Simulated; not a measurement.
For SnF4 (I4/mmm, No. 139), PBE-D3(BJ) (plane waves, PAW) gives:

| Item | Result |
|---|---|
| lattice parameter a | 4.139 Å |
| lattice parameter c | 8.167 Å |

Problem. What does r²SCAN+rVV10 (plane waves, PAW) give for the same quantities?

Solution. 
- lattice constant a: 4.062 Å (decreases by 1.9 %)
- lattice parameter c: 7.671 Å (falls by 6.1 %)

Changes are worked out from the printed values.

Unless a cell is named, each level is at its own relaxed cell (PBE-D3(BJ) 13.99, r²SCAN+rVV10 12.66 Å³/atom).

The program's density-functional and Hartree–Fock values are scalar-relativistic unless marked +SOC, with PAW data made under PBE.

The program is a first-principles code.
